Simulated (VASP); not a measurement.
Li2Se: energy against strain

Li2Se (antifluorite, Fm-3m, 18.000 Å³/atom and stress up to 0.05 GPa in the relaxed cell, cube axes along x, y and z) under a strain ε along a cube axis (axis z), the other axes held. PBE in VASP (plane waves, PAW), 600 eV, 10×10×10 Γ-centred mesh, Gaussian smearing 0.05 eV; ions are relaxed, or left where forces stay under 0.02 eV/Å, within the symmetry of each cell.

Here s stands for strain and y for E less E0.

| strain (%) | E less E0 (meV/atom) |
|---|---|
| -3.00 | ? |
| -1.50 | 1.13 |
| -1.00 | 0.56 |
| -0.50 | 0.19 |
| 0.00 | 0.00 |
| 0.50 | 0.01 |
| 1.00 | 0.20 |
| 1.50 | 0.58 |

Taking a parabola for y over the 7 complete rows: Least squares gives y = 0.003 - 0.1821·s + 0.3786·s². Residuals (row less fit): 0.002, -0.004, 0.001, -0.003, 0.003, 0.001, -0.002; standard error 0.003 (degrees of freedom: 4). Twice the quadratic coefficient over the volume, 2 × 0.3786 meV × 10⁴ × 0.1602 / 18.000 Å³, is the elastic constant C11 = 67.4 ± 0.3 GPa (± standard error of the fit, which holds the terms cut off).

Question: Predict the withheld y at s = -3.00 from the fit, and compare with the calculation.

Answer: y = 0.003 - 0.1821 × (-3.0) + 0.3786 × (-3.0)² = 3.957 meV/atom. The calculation gives 4.02 meV/atom, 0.063 meV/atom above the prediction (1.6 % of the range of y in the table). The row lies outside the fitted rows, so this is an extrapolation. The scatter of the fitted rows lies at the last printed digit.

A polynomial of degree 3 through the 12 other runs of the series gives 4.02 there, so most of the miss is curvature that the fit leaves out. Rows are the converged runs of the series near zero and its far end, less any whose ions stayed unrelaxed beside relaxed ones; series whose fitted rows scatter by over a few per cent of the range, as at a crossing or softening among them, aren't shown in this form. Most that stay on the fit to the last digits aren't either.
